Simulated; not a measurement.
A periodic model of amorphous Hf20Si20O62N12:

```
CELL_PARAMETERS angstrom
     11.45188    -0.25769     0.07780
     -0.25769    11.81046     0.00496
      0.07780     0.00496    11.11605
ATOMIC_POSITIONS crystal
  Hf 0.46209 0.17067 0.23617
  Hf 0.18775 0.45643 0.14508
  Hf 0.31012 0.71457 0.03006
  Hf 0.45072 0.44059 0.04845
  Hf 0.25949 0.40345 0.79211
  Hf 0.80489 0.24930 0.88677
  Hf 0.90541 0.74425 0.09728
  Hf 0.57889 0.52807 0.52121
  Hf 0.39414 0.60786 0.28805
  Hf 0.15677 0.15786 0.19775
  Hf 0.18902 0.77858 0.31498
  Hf 0.95126 0.42276 0.71096
  Hf 0.61221 0.71141 0.93414
  Hf 0.37243 0.98684 0.80429
  Hf 0.91338 0.78329 0.39320
  Hf 0.78181 0.49031 0.01701
  Hf 0.14800 0.01480 0.50313
  Hf 0.84054 0.03056 0.49297
  Hf 0.85032 0.75119 0.71653
  Hf 0.39637 0.19379 0.57562
  Si 0.92762 0.28367 0.17483
  Si 0.86041 0.55908 0.52064
  Si 0.36136 0.94503 0.11019
  Si 0.85714 0.01074 0.18413
  Si 0.69259 0.36077 0.27622
  Si 0.80658 0.95357 0.94278
  Si 0.56431 0.94433 0.42890
  Si 0.03936 0.61664 0.91383
  Si 0.14247 0.30857 0.51678
  Si 0.35760 0.88676 0.56085
  Si 0.88589 0.31276 0.43635
  Si 0.91978 0.04526 0.73335
  Si 0.62882 0.05862 0.66645
  Si 0.49030 0.24563 0.92517
  Si 0.13188 0.13113 0.88940
  Si 0.58075 0.41068 0.81399
  Si 0.34954 0.36798 0.35716
  Si 0.62322 0.93023 0.09630
  Si 0.64991 0.75371 0.27634
  Si 0.39166 0.67273 0.72106
  O  0.30907 0.06078 0.15977
  O  0.02010 0.76196 0.22784
  O  0.42939 0.13109 0.87060
  O  0.26839 0.88819 0.44724
  O  0.49583 0.03674 0.35698
  O  0.56014 0.17103 0.63486
  O  0.44210 0.70561 0.86198
  O  0.27139 0.46081 0.99035
  O  0.65742 0.00353 0.52764
  O  0.94523 0.62239 0.42051
  O  0.12083 0.10831 0.03263
  O  0.94770 0.71365 0.87025
  O  0.34640 0.32327 0.66097
  O  0.85995 0.32256 0.04936
  O  0.89686 0.26542 0.73742
  O  0.82740 0.43914 0.85402
  O  0.60512 0.44508 0.67624
  O  0.44878 0.62182 0.09018
  O  0.96367 0.57411 0.04162
  O  0.11577 0.37573 0.64362
  O  0.29794 0.24424 0.26630
  O  0.79008 0.73337 0.24992
  O  0.61210 0.51352 0.92328
  O  0.29710 0.56926 0.74441
  O  0.20947 0.03533 0.82619
  O  0.75336 0.65896 0.03268
  O  0.87259 0.92009 0.80818
  O  0.81912 0.18889 0.46433
  O  0.11683 0.05940 0.33908
  O  0.06536 0.84959 0.43968
  O  0.92031 0.13894 0.18153
  O  0.06785 0.50741 0.83240
  O  0.84576 0.83684 0.55486
  O  0.77695 0.07265 0.68977
  O  0.50159 0.99772 0.10958
  O  0.22521 0.38876 0.42864
  O  0.20497 0.18548 0.53344
  O  0.48830 0.64124 0.62209
  O  0.43683 0.26831 0.41434
  O  0.02434 0.27992 0.44067
  O  0.65807 0.86539 0.36167
  O  0.87817 0.96251 0.32357
  O  0.56563 0.65418 0.33230
  O  0.33585 0.80109 0.68178
  O  0.59031 0.80097 0.15280
  O  0.35014 0.89151 0.96993
  O  0.99581 0.10529 0.83938
  O  0.71298 0.01363 0.17275
  O  0.27657 0.66731 0.39830
  O  0.15570 0.69082 0.95298
  O  0.21886 0.62514 0.17806
  O  0.65462 0.42500 0.39782
  O  0.55084 0.97163 0.74739
  O  0.91247 0.60170 0.65730
  O  0.78561 0.08856 0.93898
  O  0.42755 0.48624 0.41844
  O  0.66903 0.43992 0.15290
  O  0.62190 0.23983 0.25897
  O  0.48302 0.85408 0.50481
  O  0.17569 0.26131 0.85996
  O  0.73428 0.61887 0.51850
  O  0.69837 0.71487 0.78347
  N  0.07330 0.31856 0.17312
  N  0.43847 0.37621 0.86577
  N  0.33514 0.01908 0.61527
  N  0.35085 0.44300 0.21920
  N  0.89204 0.91867 0.06662
  N  0.46778 0.26740 0.07443
  N  0.63342 0.28429 0.87060
  N  0.98705 0.03167 0.59915
  N  0.84544 0.34260 0.28848
  N  0.31568 0.82464 0.18356
  N  0.67219 0.88445 0.95990
  N  0.87291 0.41916 0.53831
```

Methods: PBE, scalar-relativistic without spin-orbit coupling; r2SCAN, scalar-relativistic without spin-orbit coupling; HSE06, scalar-relativistic without spin-orbit coupling. Neutral PBE cell, which sets geometry, pressure and energy: sampling: a 2×2×2 Γ-centred mesh; Fermi-Dirac width 0.02 eV; no spin polarisation. Exact exchange is cut at the faces of this 11 Å cell, which leaves hybrid gaps a finite-size error.

Preparation: random packing, a CHGNet melt and quench, and a DFT relaxation. O and N atoms were pushed apart during the dynamics, to hinder bonds among them. The hot cell started wider than the set density and was brought back towards it in steps. It is the lowest in DFT energy of 4 quenches. It is a model cell: composition and starting density were chosen by hand, and all elements were melted together. No dispersion term was used. Cooling ran many orders faster than in experiment, which tends to leave more defects and strain. One small periodic cell is one sample of the glass; other quenches scatter about these values. Volume and shape were free in the relaxation.

Question: Give the pressure and the spacing of the highest filled and lowest empty levels.

Answer: 
```json
{
  "Pressure on a 2×2×2 Γ-centred mesh": "0.04 GPa",
  "Largest force and stress component on that mesh (the relaxation ran on the zone centre alone)": "0.03 eV/Å and 0.1 GPa",
  "Level gap on a 2×2×2 Γ-centred mesh (PBE)": "3.06 eV",
  "Level gap at the zone centre (PBE)": "3.09 eV",
  "Level gap at the zone centre (r2SCAN)": "3.46 eV",
  "Level gap at the zone centre (HSE06)": "4.36 eV",
  "Distance between the nearest levels spread over more than a fifth of the atoms or a third of the atoms of their main element (six at least) (PBE, zone centre)": "3.60 eV"
}
```

Question: At PBE and the zone centre, how localised are the states just below and above the Fermi level (participation number: the atoms over which a state spreads)?

Answer: The highest filled state is spread over 3.7 atoms' worth, largest on N108, with weights by element (charge in smoothed Voronoi cells) N 0.65, O 0.23, Hf 0.08. The lowest empty state is spread over 13.9 atoms' worth, largest on Hf13, with weights by element (charge in smoothed Voronoi cells) Hf 0.57, O 0.31, N 0.07.

At PBE the levels at the filled edge of the gap are localised (band-tail or defect states), and the nearest spread-out levels lie 3.6 eV apart at the zone centre.

Neighbours within Hf-Hf 3.34 Å, Hf-Si 2.89 Å, Hf-O 2.84 Å, Hf-N 2.66 Å, Si-Si 2.60 Å, Si-O 2.00 Å, Si-N 2.02 Å, O-O 1.58 Å, O-N 1.64 Å, N-N 1.70 Å count as bonded. Two cations that share two anions don't count as bonded, nor two that share one unless they lie closer than Hf-Hf 3.25 Å, Hf-Si 2.81 Å, Si-Si 2.38 Å.
